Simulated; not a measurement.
Structure of liquid or glassy (it is in mid-quench) B36O54 (periodic cell): The frame is taken from the quench, at a set temperature of 1595 K (mean kinetic temperature of the ramp that ends there 1855 K), run with the CHGNet potential and a short-range wall. O atoms were pushed apart under 1.9 Å during the dynamics, to hinder bonds among them. The volume is set by the preparation, not predicted. It is a model cell: composition and starting density were chosen by hand, and all elements were melted together. The stretch lasted under a few ps.

```yaml
crystal:
  lattice:
    - [9.92712, 0.00000, 0.00000]
    - [0.00000, 9.92712, 0.00000]
    - [0.00000, 0.00000, 9.92712]
  atoms:
    - { symbol: B, position: [0.59758, 0.49704, 0.78738] }
    - { symbol: B, position: [0.99741, 0.70686, 0.30827] }
    - { symbol: B, position: [0.91903, 0.24398, 0.89884] }
    - { symbol: B, position: [0.69863, 0.31258, 0.46264] }
    - { symbol: B, position: [0.60967, 0.81157, 0.34708] }
    - { symbol: B, position: [0.56775, 0.90822, 0.90924] }
    - { symbol: B, position: [0.82995, 0.91954, 0.65554] }
    - { symbol: B, position: [0.16154, 0.83064, 0.21089] }
    - { symbol: B, position: [0.21650, 0.78988, 0.61433] }
    - { symbol: B, position: [0.95981, 0.52462, 0.16199] }
    - { symbol: B, position: [0.21183, 0.80617, 0.82570] }
    - { symbol: B, position: [0.24830, 0.04375, 0.04698] }
    - { symbol: B, position: [0.54534, 0.31008, 0.97212] }
    - { symbol: B, position: [0.98086, 0.72269, 0.54218] }
    - { symbol: B, position: [0.53926, 0.48909, 0.15481] }
    - { symbol: B, position: [0.12189, 0.31474, 0.29270] }
    - { symbol: B, position: [0.87179, 0.29564, 0.65686] }
    - { symbol: B, position: [0.57339, 0.50542, 0.39822] }
    - { symbol: B, position: [0.57935, 0.61824, 0.61118] }
    - { symbol: B, position: [0.65694, 0.83585, 0.60971] }
    - { symbol: B, position: [0.23718, 0.36387, 0.52046] }
    - { symbol: B, position: [0.93766, 0.28345, 0.26732] }
    - { symbol: B, position: [0.45020, 0.65468, 0.93518] }
    - { symbol: B, position: [0.31822, 0.23853, 0.20549] }
    - { symbol: B, position: [0.78658, 0.87182, 0.00246] }
    - { symbol: B, position: [0.07361, 0.47340, 0.68856] }
    - { symbol: B, position: [0.80646, 0.08166, 0.08783] }
    - { symbol: B, position: [0.46396, 0.10722, 0.84429] }
    - { symbol: B, position: [0.24378, 0.67682, 0.04097] }
    - { symbol: B, position: [0.22313, 0.08367, 0.81627] }
    - { symbol: B, position: [0.66156, 0.71319, 0.09841] }
    - { symbol: B, position: [0.38179, 0.91115, 0.43766] }
    - { symbol: B, position: [0.71506, 0.18173, 0.27928] }
    - { symbol: B, position: [0.98305, 0.46200, 0.92247] }
    - { symbol: B, position: [0.38937, 0.17449, 0.44711] }
    - { symbol: B, position: [0.05271, 0.99227, 0.74522] }
    - { symbol: O, position: [0.88158, 0.80516, 0.58108] }
    - { symbol: O, position: [0.68885, 0.95143, 0.94842] }
    - { symbol: O, position: [0.31685, 0.80153, 0.71577] }
    - { symbol: O, position: [0.04511, 0.33178, 0.91323] }
    - { symbol: O, position: [0.25064, 0.34730, 0.22814] }
    - { symbol: O, position: [0.58508, 0.58281, 0.07480] }
    - { symbol: O, position: [0.39643, 0.04249, 0.48447] }
    - { symbol: O, position: [0.87565, 0.95312, 0.08138] }
    - { symbol: O, position: [0.48115, 0.56709, 0.82952] }
    - { symbol: O, position: [0.54213, 0.49224, 0.28278] }
    - { symbol: O, position: [0.51848, 0.77850, 0.94469] }
    - { symbol: O, position: [0.35799, 0.29039, 0.50713] }
    - { symbol: O, position: [0.36713, 0.62418, 0.03534] }
    - { symbol: O, position: [0.92202, 0.52421, 0.01705] }
    - { symbol: O, position: [0.12665, 0.32990, 0.44731] }
    - { symbol: O, position: [0.02725, 0.53780, 0.81587] }
    - { symbol: O, position: [0.09699, 0.87549, 0.77567] }
    - { symbol: O, position: [0.71557, 0.07107, 0.19312] }
    - { symbol: O, position: [0.93848, 0.64715, 0.42647] }
    - { symbol: O, position: [0.97965, 0.41330, 0.22880] }
    - { symbol: O, position: [0.17604, 0.71752, 0.92220] }
    - { symbol: O, position: [0.06078, 0.82506, 0.31000] }
    - { symbol: O, position: [0.65538, 0.74426, 0.22840] }
    - { symbol: O, position: [0.96480, 0.39569, 0.61888] }
    - { symbol: O, position: [0.68090, 0.43773, 0.46031] }
    - { symbol: O, position: [0.27093, 0.84576, 0.49416] }
    - { symbol: O, position: [0.79944, 0.29464, 0.26154] }
    - { symbol: O, position: [0.96240, 0.65589, 0.19223] }
    - { symbol: O, position: [0.93820, 0.01237, 0.67108] }
    - { symbol: O, position: [0.53888, 0.60986, 0.47998] }
    - { symbol: O, position: [0.78679, 0.24931, 0.54994] }
    - { symbol: O, position: [0.71408, 0.95803, 0.65860] }
    - { symbol: O, position: [0.52224, 0.35885, 0.09256] }
    - { symbol: O, position: [0.38038, 0.18892, 0.30806] }
    - { symbol: O, position: [0.84750, 0.19891, 0.00751] }
    - { symbol: O, position: [0.51009, 0.98869, 0.81380] }
    - { symbol: O, position: [0.23494, 0.17749, 0.07485] }
    - { symbol: O, position: [0.47198, 0.84637, 0.34953] }
    - { symbol: O, position: [0.67591, 0.84157, 0.46830] }
    - { symbol: O, position: [0.05389, 0.18946, 0.27569] }
    - { symbol: O, position: [0.83245, 0.25289, 0.77952] }
    - { symbol: O, position: [0.63997, 0.18586, 0.38491] }
    - { symbol: O, position: [0.20234, 0.69847, 0.17356] }
    - { symbol: O, position: [0.68123, 0.52393, 0.68892] }
    - { symbol: O, position: [0.19679, 0.45284, 0.63110] }
    - { symbol: O, position: [0.25766, 0.98984, 0.92519] }
    - { symbol: O, position: [0.76095, 0.73958, 0.02709] }
    - { symbol: O, position: [0.09431, 0.11059, 0.78980] }
    - { symbol: O, position: [0.33495, 0.14148, 0.77691] }
    - { symbol: O, position: [0.22503, 0.94487, 0.16075] }
    - { symbol: O, position: [0.10882, 0.70560, 0.61258] }
    - { symbol: O, position: [0.56777, 0.75282, 0.68225] }
    - { symbol: O, position: [0.62314, 0.38188, 0.85851] }
    - { symbol: O, position: [0.51765, 0.17182, 0.95783] }
```

Calculation: PBE-D3(BJ), scalar-relativistic without spin-orbit coupling (plane waves to 420 eV, PAW). Sampling: the zone centre alone; Fermi-Dirac width 0.1 eV; no spin polarisation.

Problem. What static pressure (without the ions' kinetic part) does the frame have on this sampling and cutoff?

Solution. 3.44 GPa

Problem. Predict the force on each atom.

Solution. 
```json
[
 {"atom": "B1", "Fx": "-1.55", "Fy": "-1.84", "Fz": "4.25"},
 {"atom": "B2", "Fx": "-2.00", "Fy": "-0.42", "Fz": "4.11"},
 {"atom": "B3", "Fx": "-0.04", "Fy": "2.35", "Fz": "-1.41"},
 {"atom": "B4", "Fx": "2.48", "Fy": "-7.66", "Fz": "1.44"},
 {"atom": "B5", "Fx": "-1.68", "Fy": "0.14", "Fz": "0.50"},
 {"atom": "B6", "Fx": "-1.42", "Fy": "-2.46", "Fz": "-1.64"},
 {"atom": "B7", "Fx": "12.23", "Fy": "-0.04", "Fz": "-2.26"},
 {"atom": "B8", "Fx": "0.79", "Fy": "0.44", "Fz": "-0.57"},
 {"atom": "B9", "Fx": "3.57", "Fy": "0.21", "Fz": "-2.72"},
 {"atom": "B10", "Fx": "-2.00", "Fy": "2.47", "Fz": "-5.15"},
 {"atom": "B11", "Fx": "0.22", "Fy": "0.32", "Fz": "-1.37"},
 {"atom": "B12", "Fx": "-1.76", "Fy": "-0.95", "Fz": "4.47"},
 {"atom": "B13", "Fx": "2.05", "Fy": "0.13", "Fz": "-3.92"},
 {"atom": "B14", "Fx": "0.38", "Fy": "-0.76", "Fz": "-0.08"},
 {"atom": "B15", "Fx": "0.80", "Fy": "-2.44", "Fz": "-4.42"},
 {"atom": "B16", "Fx": "4.64", "Fy": "-0.38", "Fz": "3.27"},
 {"atom": "B17", "Fx": "-0.27", "Fy": "2.22", "Fz": "-2.40"},
 {"atom": "B18", "Fx": "4.08", "Fy": "0.80", "Fz": "8.13"},
 {"atom": "B19", "Fx": "2.41", "Fy": "1.78", "Fz": "1.88"},
 {"atom": "B20", "Fx": "-3.05", "Fy": "0.66", "Fz": "-2.63"},
 {"atom": "B21", "Fx": "-2.06", "Fy": "-0.33", "Fz": "1.60"},
 {"atom": "B22", "Fx": "-0.78", "Fy": "-1.16", "Fz": "-1.69"},
 {"atom": "B23", "Fx": "3.30", "Fy": "-0.65", "Fz": "-2.24"},
 {"atom": "B24", "Fx": "-2.29", "Fy": "-2.23", "Fz": "-2.59"},
 {"atom": "B25", "Fx": "1.38", "Fy": "1.65", "Fz": "3.30"},
 {"atom": "B26", "Fx": "-2.89", "Fy": "-2.22", "Fz": "0.79"},
 {"atom": "B27", "Fx": "1.82", "Fy": "-0.23", "Fz": "-1.37"},
 {"atom": "B28", "Fx": "-2.35", "Fy": "1.87", "Fz": "0.60"},
 {"atom": "B29", "Fx": "-0.87", "Fy": "1.25", "Fz": "0.47"},
 {"atom": "B30", "Fx": "2.86", "Fy": "0.63", "Fz": "2.87"},
 {"atom": "B31", "Fx": "-5.15", "Fy": "-5.07", "Fz": "3.56"},
 {"atom": "B32", "Fx": "0.06", "Fy": "-0.24", "Fz": "0.80"},
 {"atom": "B33", "Fx": "0.21", "Fy": "-0.86", "Fz": "-1.48"},
 {"atom": "B34", "Fx": "3.89", "Fy": "-1.67", "Fz": "-3.84"},
 {"atom": "B35", "Fx": "-0.78", "Fy": "-1.79", "Fz": "-2.75"},
 {"atom": "B36", "Fx": "-4.99", "Fy": "0.95", "Fz": "-2.22"},
 {"atom": "O37", "Fx": "-0.81", "Fy": "0.13", "Fz": "2.46"},
 {"atom": "O38", "Fx": "0.89", "Fy": "0.03", "Fz": "-0.17"},
 {"atom": "O39", "Fx": "-3.93", "Fy": "-0.57", "Fz": "2.87"},
 {"atom": "O40", "Fx": "-4.30", "Fy": "-2.08", "Fz": "0.74"},
 {"atom": "O41", "Fx": "-4.59", "Fy": "4.63", "Fz": "0.92"},
 {"atom": "O42", "Fx": "3.09", "Fy": "2.39", "Fz": "-1.12"},
 {"atom": "O43", "Fx": "0.35", "Fy": "0.65", "Fz": "0.88"},
 {"atom": "O44", "Fx": "-0.53", "Fy": "-0.40", "Fz": "-2.48"},
 {"atom": "O45", "Fx": "-0.52", "Fy": "0.44", "Fz": "-0.24"},
 {"atom": "O46", "Fx": "-3.34", "Fy": "-1.09", "Fz": "-4.02"},
 {"atom": "O47", "Fx": "0.26", "Fy": "2.90", "Fz": "0.12"},
 {"atom": "O48", "Fx": "-0.34", "Fy": "2.46", "Fz": "3.03"},
 {"atom": "O49", "Fx": "-2.03", "Fy": "-0.91", "Fz": "0.14"},
 {"atom": "O50", "Fx": "-1.36", "Fy": "0.27", "Fz": "5.07"},
 {"atom": "O51", "Fx": "0.88", "Fy": "0.70", "Fz": "-3.87"},
 {"atom": "O52", "Fx": "0.97", "Fy": "-0.17", "Fz": "-3.62"},
 {"atom": "O53", "Fx": "1.24", "Fy": "-2.52", "Fz": "1.35"},
 {"atom": "O54", "Fx": "0.48", "Fy": "2.29", "Fz": "-0.34"},
 {"atom": "O55", "Fx": "2.62", "Fy": "1.31", "Fz": "-0.23"},
 {"atom": "O56", "Fx": "3.08", "Fy": "-1.81", "Fz": "2.22"},
 {"atom": "O57", "Fx": "1.36", "Fy": "0.04", "Fz": "2.31"},
 {"atom": "O58", "Fx": "1.57", "Fy": "1.90", "Fz": "-0.25"},
 {"atom": "O59", "Fx": "-0.47", "Fy": "2.61", "Fz": "4.15"},
 {"atom": "O60", "Fx": "0.27", "Fy": "0.13", "Fz": "2.11"},
 {"atom": "O61", "Fx": "-1.77", "Fy": "2.87", "Fz": "-1.50"},
 {"atom": "O62", "Fx": "-0.21", "Fy": "-0.48", "Fz": "-0.58"},
 {"atom": "O63", "Fx": "1.17", "Fy": "-2.01", "Fz": "0.05"},
 {"atom": "O64", "Fx": "-0.91", "Fy": "-2.02", "Fz": "-1.35"},
 {"atom": "O65", "Fx": "-1.39", "Fy": "-0.75", "Fz": "0.49"},
 {"atom": "O66", "Fx": "-1.50", "Fy": "0.49", "Fz": "2.22"},
 {"atom": "O67", "Fx": "0.31", "Fy": "0.75", "Fz": "0.55"},
 {"atom": "O68", "Fx": "-7.27", "Fy": "-0.01", "Fz": "1.41"},
 {"atom": "O69", "Fx": "-1.09", "Fy": "1.41", "Fz": "2.41"},
 {"atom": "O70", "Fx": "2.35", "Fy": "-2.86", "Fz": "-1.21"},
 {"atom": "O71", "Fx": "-0.51", "Fy": "-2.96", "Fz": "2.34"},
 {"atom": "O72", "Fx": "-0.31", "Fy": "-2.19", "Fz": "-0.34"},
 {"atom": "O73", "Fx": "3.43", "Fy": "-0.94", "Fz": "1.48"},
 {"atom": "O74", "Fx": "-0.47", "Fy": "0.59", "Fz": "0.09"},
 {"atom": "O75", "Fx": "-0.89", "Fy": "-1.24", "Fz": "-1.45"},
 {"atom": "O76", "Fx": "-4.38", "Fy": "3.32", "Fz": "-0.79"},
 {"atom": "O77", "Fx": "2.77", "Fy": "-0.91", "Fz": "2.65"},
 {"atom": "O78", "Fx": "-1.67", "Fy": "2.71", "Fz": "2.65"},
 {"atom": "O79", "Fx": "0.06", "Fy": "1.03", "Fz": "-1.41"},
 {"atom": "O80", "Fx": "-2.34", "Fy": "3.26", "Fz": "-3.53"},
 {"atom": "O81", "Fx": "2.17", "Fy": "-0.38", "Fz": "-0.08"},
 {"atom": "O82", "Fx": "-0.58", "Fy": "-0.99", "Fz": "-1.24"},
 {"atom": "O83", "Fx": "4.94", "Fy": "1.59", "Fz": "-4.77"},
 {"atom": "O84", "Fx": "1.67", "Fy": "2.15", "Fz": "0.34"},
 {"atom": "O85", "Fx": "2.86", "Fy": "1.88", "Fz": "-0.70"},
 {"atom": "O86", "Fx": "-0.38", "Fy": "0.12", "Fz": "-0.60"},
 {"atom": "O87", "Fx": "-2.22", "Fy": "-0.20", "Fz": "-2.34"},
 {"atom": "O88", "Fx": "2.81", "Fy": "-1.21", "Fz": "-3.33"},
 {"atom": "O89", "Fx": "-2.12", "Fy": "-2.34", "Fz": "2.89"},
 {"atom": "O90", "Fx": "-0.62", "Fy": "1.47", "Fz": "-1.69"}
]
```
(forces in eV/Å)
